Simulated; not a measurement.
Consider this model of molten IGZO (In$_{6}$Ga$_{12}$Zn$_{6}$O$_{33}$). The frame is taken from the liquid, at a set temperature of 2300 K (mean kinetic temperature of the stretch 2082 K), run with the CHGNet potential and a short-range wall. O atoms were pushed apart under 1.9 Å during the dynamics, to hinder bonds among them. The volume is set by the preparation, not predicted. It is a model cell: composition and starting density were chosen by hand, and all elements were melted together. Levels lie close to the Fermi energy in this frame, and no moments were tried. The stretch lasted under a few ps.

```xyz
57
Lattice="8.8572 0.0000 0.0000 0.0000 8.8572 0.0000 0.0000 0.0000 8.8572" Properties=species:S:1:pos:R:3 pbc="T T T"
In     6.2551     4.6772     2.0012
In     0.5516     3.0690     0.5025
In     0.9014     8.1459     3.8290
In     3.9956     1.5944     3.0227
In     7.7087     8.0291     5.9513
In     0.0907     6.4215     0.1329
Ga     8.0627     2.1935     3.3010
Ga     5.7757     5.5500     7.2116
Ga     3.1605     6.0533     0.1338
Ga     7.9065     0.6970     0.1389
Ga     4.8648     7.7627     4.5457
Ga     3.9348     3.2700     8.7777
Ga     1.9956     0.6796     6.2553
Ga     4.7734     3.7871     5.0785
Ga     4.9837     1.2068     6.5256
Ga     3.3353     6.9321     2.6656
Ga     1.6839     4.1911     3.3915
Ga     2.2369     0.3842     1.1151
Zn     7.6126     4.6579     4.6617
Zn     0.1972     5.0944     6.4011
Zn     2.9552     5.3955     6.4026
Zn     6.7743     3.0732     7.9416
Zn     4.9720     8.4264     8.3266
Zn     7.2744     7.6358     2.1670
O      5.6921     4.5956     8.6115
O      0.4319     0.0963     5.8538
O      6.5985     3.2263     3.5211
O      3.5143     3.4920     3.5490
O      4.4646     5.8115     4.8131
O      8.7540     3.7094     7.6585
O      3.3430     0.8264     7.2326
O      0.9394     1.2625     8.4505
O      6.4020     4.2274     6.1264
O      2.0644     0.5746     2.7758
O      4.9125     1.9841     4.7764
O      7.5749     2.0311     1.3346
O      1.8650     6.1830     3.1063
O      4.6366     8.4424     2.9216
O      7.8454     0.3985     3.7216
O      6.4799     8.6107     0.6402
O      2.9510     8.1800     4.8846
O      0.4119     3.7337     4.4648
O      6.7231     6.2006     3.0830
O      8.4646     6.4944     5.0643
O      7.4278     6.4990     7.7325
O      3.3123     7.9095     0.7273
O      6.4239     1.5146     7.2409
O      4.2437     1.7834     1.1539
O      0.1548     8.0694     1.3279
O      4.4422     5.3178     1.4305
O      5.5802     8.3896     6.1523
O      2.4375     4.0330     0.7419
O      4.4122     6.7928     7.7992
O      8.2581     4.9167     1.4364
O      0.9494     2.8259     2.4861
O      3.9730     3.0289     6.8742
O      1.8700     6.3764     7.7970
```

These are PBE, scalar-relativistic without spin-orbit coupling (plane waves to 420 eV, PAW) values and carry that method's errors. Sampling: the zone centre alone; Fermi-Dirac width 0.1 eV; no spin polarisation. One k-point is coarse where levels lie close to the Fermi energy, as here: forces can move by some tenths of an eV/Å on a denser mesh.

**Question.** What static pressure (without the ions' kinetic part) does the frame have on this sampling and cutoff?

**Answer.** 13.62 GPa

**Question.** Give the DFT forces beside those of the CHGNet potential, and the mean absolute difference of the components.

**Answer.** 
```json
[
 {"atom": "In1", "Fx": "0.13", "Fy": "-2.26", "Fz": "-1.84", "Fx CHGNet": "0.38", "Fy CHGNet": "-1.95", "Fz CHGNet": "-1.65"},
 {"atom": "In2", "Fx": "0.47", "Fy": "1.68", "Fz": "2.35", "Fx CHGNet": "0.22", "Fy CHGNet": "1.91", "Fz CHGNet": "2.44"},
 {"atom": "In3", "Fx": "-0.39", "Fy": "-1.31", "Fz": "0.13", "Fx CHGNet": "-0.52", "Fy CHGNet": "-0.99", "Fz CHGNet": "0.38"},
 {"atom": "In4", "Fx": "-0.23", "Fy": "-0.38", "Fz": "2.51", "Fx CHGNet": "-0.39", "Fy CHGNet": "-0.23", "Fz CHGNet": "2.39"},
 {"atom": "In5", "Fx": "-6.36", "Fy": "-0.14", "Fz": "2.14", "Fx CHGNet": "-6.07", "Fy CHGNet": "-0.58", "Fz CHGNet": "1.91"},
 {"atom": "In6", "Fx": "0.30", "Fy": "-1.63", "Fz": "1.29", "Fx CHGNet": "0.29", "Fy CHGNet": "-1.78", "Fz CHGNet": "1.22"},
 {"atom": "Ga7", "Fx": "1.22", "Fy": "-0.56", "Fz": "-1.73", "Fx CHGNet": "1.25", "Fy CHGNet": "-0.32", "Fz CHGNet": "-1.76"},
 {"atom": "Ga8", "Fx": "0.67", "Fy": "4.15", "Fz": "-1.24", "Fx CHGNet": "0.36", "Fy CHGNet": "3.97", "Fz CHGNet": "-0.82"},
 {"atom": "Ga9", "Fx": "2.04", "Fy": "-1.00", "Fz": "1.95", "Fx CHGNet": "1.97", "Fy CHGNet": "-1.14", "Fz CHGNet": "1.53"},
 {"atom": "Ga10", "Fx": "1.06", "Fy": "-0.35", "Fz": "0.39", "Fx CHGNet": "0.79", "Fy CHGNet": "-0.38", "Fz CHGNet": "0.34"},
 {"atom": "Ga11", "Fx": "-0.85", "Fy": "-1.16", "Fz": "2.45", "Fx CHGNet": "-0.76", "Fy CHGNet": "-1.24", "Fz CHGNet": "2.00"},
 {"atom": "Ga12", "Fx": "0.22", "Fy": "-0.54", "Fz": "0.90", "Fx CHGNet": "0.29", "Fy CHGNet": "-0.52", "Fz CHGNet": "0.82"},
 {"atom": "Ga13", "Fx": "0.06", "Fy": "-1.39", "Fz": "-0.40", "Fx CHGNet": "0.41", "Fy CHGNet": "-0.77", "Fz CHGNet": "-0.75"},
 {"atom": "Ga14", "Fx": "-0.22", "Fy": "0.09", "Fz": "-0.90", "Fx CHGNet": "-0.22", "Fy CHGNet": "0.24", "Fz CHGNet": "-0.94"},
 {"atom": "Ga15", "Fx": "-4.79", "Fy": "2.20", "Fz": "-4.57", "Fx CHGNet": "-4.67", "Fy CHGNet": "2.11", "Fz CHGNet": "-3.95"},
 {"atom": "Ga16", "Fx": "4.22", "Fy": "0.78", "Fz": "-1.46", "Fx CHGNet": "4.50", "Fy CHGNet": "0.92", "Fz CHGNet": "-1.80"},
 {"atom": "Ga17", "Fx": "3.58", "Fy": "1.34", "Fz": "-1.77", "Fx CHGNet": "3.44", "Fy CHGNet": "0.90", "Fz CHGNet": "-1.50"},
 {"atom": "Ga18", "Fx": "-2.05", "Fy": "1.51", "Fz": "-5.06", "Fx CHGNet": "-1.34", "Fy CHGNet": "1.33", "Fz CHGNet": "-4.10"},
 {"atom": "Zn19", "Fx": "-1.37", "Fy": "0.79", "Fz": "-1.83", "Fx CHGNet": "-1.19", "Fy CHGNet": "1.12", "Fz CHGNet": "-1.98"},
 {"atom": "Zn20", "Fx": "0.52", "Fy": "-0.20", "Fz": "0.71", "Fx CHGNet": "0.50", "Fy CHGNet": "-0.12", "Fz CHGNet": "0.27"},
 {"atom": "Zn21", "Fx": "0.61", "Fy": "1.13", "Fz": "-0.91", "Fx CHGNet": "0.64", "Fy CHGNet": "0.83", "Fz CHGNet": "-0.81"},
 {"atom": "Zn22", "Fx": "1.35", "Fy": "2.75", "Fz": "0.56", "Fx CHGNet": "1.23", "Fy CHGNet": "2.93", "Fz CHGNet": "0.78"},
 {"atom": "Zn23", "Fx": "0.50", "Fy": "0.68", "Fz": "2.19", "Fx CHGNet": "0.34", "Fy CHGNet": "1.12", "Fz CHGNet": "1.75"},
 {"atom": "Zn24", "Fx": "-0.73", "Fy": "1.60", "Fz": "0.05", "Fx CHGNet": "-0.87", "Fy CHGNet": "1.39", "Fz CHGNet": "0.11"},
 {"atom": "O25", "Fx": "0.10", "Fy": "-5.06", "Fz": "2.98", "Fx CHGNet": "0.26", "Fy CHGNet": "-4.99", "Fz CHGNet": "2.45"},
 {"atom": "O26", "Fx": "3.52", "Fy": "2.64", "Fz": "-0.12", "Fx CHGNet": "3.68", "Fy CHGNet": "2.54", "Fz CHGNet": "0.01"},
 {"atom": "O27", "Fx": "-0.40", "Fy": "1.76", "Fz": "0.01", "Fx CHGNet": "-0.19", "Fy CHGNet": "1.63", "Fz CHGNet": "0.52"},
 {"atom": "O28", "Fx": "-1.79", "Fy": "2.84", "Fz": "1.02", "Fx CHGNet": "-1.77", "Fy CHGNet": "2.86", "Fz CHGNet": "0.98"},
 {"atom": "O29", "Fx": "-0.59", "Fy": "-0.28", "Fz": "1.13", "Fx CHGNet": "-0.83", "Fy CHGNet": "-0.43", "Fz CHGNet": "1.30"},
 {"atom": "O30", "Fx": "-1.19", "Fy": "1.24", "Fz": "-2.42", "Fx CHGNet": "-1.12", "Fy CHGNet": "1.35", "Fz CHGNet": "-2.52"},
 {"atom": "O31", "Fx": "1.56", "Fy": "-0.94", "Fz": "2.78", "Fx CHGNet": "1.27", "Fy CHGNet": "-1.61", "Fz CHGNet": "2.58"},
 {"atom": "O32", "Fx": "0.32", "Fy": "-2.43", "Fz": "0.47", "Fx CHGNet": "0.43", "Fy CHGNet": "-2.66", "Fz CHGNet": "0.57"},
 {"atom": "O33", "Fx": "-0.40", "Fy": "0.13", "Fz": "-1.29", "Fx CHGNet": "-0.61", "Fy CHGNet": "0.04", "Fz CHGNet": "-1.29"},
 {"atom": "O34", "Fx": "0.17", "Fy": "0.90", "Fz": "2.61", "Fx CHGNet": "-0.23", "Fy CHGNet": "0.91", "Fz CHGNet": "1.91"},
 {"atom": "O35", "Fx": "0.83", "Fy": "-2.33", "Fz": "1.94", "Fx CHGNet": "0.92", "Fy CHGNet": "-2.25", "Fz CHGNet": "2.26"},
 {"atom": "O36", "Fx": "0.17", "Fy": "1.18", "Fz": "-0.66", "Fx CHGNet": "0.53", "Fy CHGNet": "1.30", "Fz CHGNet": "-0.61"},
 {"atom": "O37", "Fx": "-2.45", "Fy": "-1.44", "Fz": "0.44", "Fx CHGNet": "-2.41", "Fy CHGNet": "-1.52", "Fz CHGNet": "0.46"},
 {"atom": "O38", "Fx": "0.68", "Fy": "-1.92", "Fz": "-0.76", "Fx CHGNet": "0.43", "Fy CHGNet": "-2.21", "Fz CHGNet": "-0.52"},
 {"atom": "O39", "Fx": "0.24", "Fy": "-1.00", "Fz": "0.23", "Fx CHGNet": "0.28", "Fy CHGNet": "-1.07", "Fz CHGNet": "0.28"},
 {"atom": "O40", "Fx": "-0.93", "Fy": "-1.17", "Fz": "-0.48", "Fx CHGNet": "-0.71", "Fy CHGNet": "-1.32", "Fz CHGNet": "-0.46"},
 {"atom": "O41", "Fx": "-1.26", "Fy": "0.38", "Fz": "0.94", "Fx CHGNet": "-1.13", "Fy CHGNet": "0.34", "Fz CHGNet": "0.90"},
 {"atom": "O42", "Fx": "-1.91", "Fy": "0.22", "Fz": "4.41", "Fx CHGNet": "-1.95", "Fy CHGNet": "0.34", "Fz CHGNet": "4.14"},
 {"atom": "O43", "Fx": "-0.26", "Fy": "1.73", "Fz": "2.93", "Fx CHGNet": "-0.43", "Fy CHGNet": "1.68", "Fz CHGNet": "2.94"},
 {"atom": "O44", "Fx": "1.86", "Fy": "-2.21", "Fz": "-0.82", "Fx CHGNet": "1.88", "Fy CHGNet": "-2.31", "Fz CHGNet": "-0.43"},
 {"atom": "O45", "Fx": "-1.00", "Fy": "0.94", "Fz": "-2.67", "Fx CHGNet": "-0.81", "Fy CHGNet": "0.72", "Fz CHGNet": "-2.72"},
 {"atom": "O46", "Fx": "-0.31", "Fy": "-1.85", "Fz": "1.01", "Fx CHGNet": "-0.56", "Fy CHGNet": "-1.60", "Fz CHGNet": "1.25"},
 {"atom": "O47", "Fx": "5.66", "Fy": "-0.99", "Fz": "2.86", "Fx CHGNet": "5.07", "Fy CHGNet": "-1.54", "Fz CHGNet": "2.54"},
 {"atom": "O48", "Fx": "-0.48", "Fy": "0.83", "Fz": "-5.02", "Fx CHGNet": "-0.50", "Fy CHGNet": "0.84", "Fz CHGNet": "-5.15"},
 {"atom": "O49", "Fx": "0.84", "Fy": "0.68", "Fz": "-0.08", "Fx CHGNet": "0.99", "Fy CHGNet": "0.97", "Fz CHGNet": "0.00"},
 {"atom": "O50", "Fx": "-3.30", "Fy": "2.93", "Fz": "1.64", "Fx CHGNet": "-3.53", "Fy CHGNet": "3.03", "Fz CHGNet": "1.63"},
 {"atom": "O51", "Fx": "1.54", "Fy": "-2.69", "Fz": "-1.82", "Fx CHGNet": "1.16", "Fy CHGNet": "-2.29", "Fz CHGNet": "-1.71"},
 {"atom": "O52", "Fx": "0.59", "Fy": "1.25", "Fz": "-1.68", "Fx CHGNet": "0.58", "Fy CHGNet": "1.60", "Fz CHGNet": "-1.83"},
 {"atom": "O53", "Fx": "0.53", "Fy": "-3.61", "Fz": "-2.48", "Fx CHGNet": "0.45", "Fy CHGNet": "-3.67", "Fz CHGNet": "-2.64"},
 {"atom": "O54", "Fx": "1.19", "Fy": "0.09", "Fz": "-0.86", "Fx CHGNet": "1.33", "Fy CHGNet": "0.01", "Fz CHGNet": "-1.24"},
 {"atom": "O55", "Fx": "-0.76", "Fy": "-1.98", "Fz": "-0.87", "Fx CHGNet": "-0.86", "Fy CHGNet": "-1.92", "Fz CHGNet": "-0.74"},
 {"atom": "O56", "Fx": "-0.50", "Fy": "3.00", "Fz": "0.50", "Fx CHGNet": "-0.10", "Fy CHGNet": "3.09", "Fz CHGNet": "0.89"},
 {"atom": "O57", "Fx": "-2.21", "Fy": "-0.62", "Fz": "-1.80", "Fx CHGNet": "-2.11", "Fy CHGNet": "-0.63", "Fz CHGNet": "-1.61"}
]
```
(forces in eV/Å)
Mean absolute difference 0.194 eV/Å against an r.m.s. DFT component of 1.90 eV/Å.
